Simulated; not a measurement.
CaS under a change: tensor shear ε_xy = +2.00 %

Start from CaS in the rock salt structure (space group Fm-3m, No. 225; a = 5.712 Å). Axes: x, y, z lie along the cube axes.

One thing is altered: a pure shear with ε_xy = ε_yx = 0.0200; the atoms relax in the strained cell.

All numbers come from PBE, PAW, 420 eV (no SOC). Settings: 10×10×10 k-points, 0.05 eV Fermi–Dirac smearing.

```json
[
 {"quantity": "space group", "base": "Fm-3m (No. 225)", "changed": "Immm (No. 71)", "shift": "–"},
 {"quantity": "shortest interatomic distance", "base": "2.856 Å", "changed": "2.856 Å", "shift": "0.000 Å"},
 {"quantity": "energy relative to the base (free energy F)", "base": "0 meV/atom", "changed": "+3.9 meV/atom", "shift": "+3.9 meV/atom"},
 {"quantity": "pressure (mean of the normal stresses, compression positive)", "base": "-0.01 GPa", "changed": "0.00 GPa", "shift": "+0.004 GPa"},
 {"quantity": "band gap", "base": "2.38 eV", "changed": "2.27 eV", "shift": "-0.11 eV"},
 {"quantity": "gap character", "base": "–", "changed": "indirect, Γ → X", "shift": "–"},
 {"quantity": "smallest direct gap", "base": "3.18 eV", "changed": "3.02 eV", "shift": "-0.16 eV"},
 {"quantity": "electron mass", "base": "1.4 mₑ along k, 0.31 mₑ across (at X)", "changed": "1.4 mₑ along k, 0.31 mₑ across (at X)", "shift": "–"},
 {"quantity": "valence-band top at Γ (three highest levels, from the VBM)", "base": "0.00, 0.00, 0.00 eV", "changed": "0.00, -0.11, -0.20 eV", "shift": "–"},
 {"quantity": "stress (xx, yy, zz, yz, xz, xy; compression positive)", "base": "–", "changed": "(0.02, 0.02, -0.05, 0.00, 0.00, -1.35) GPa", "shift": "–"}
]
```

Masses are band curvatures over ±0.01 Å⁻¹ around the edge. Along k means along the line from Γ to the band edge. Stability against distortions was not tested. k-point labels follow each cell's own Brillouin zone.
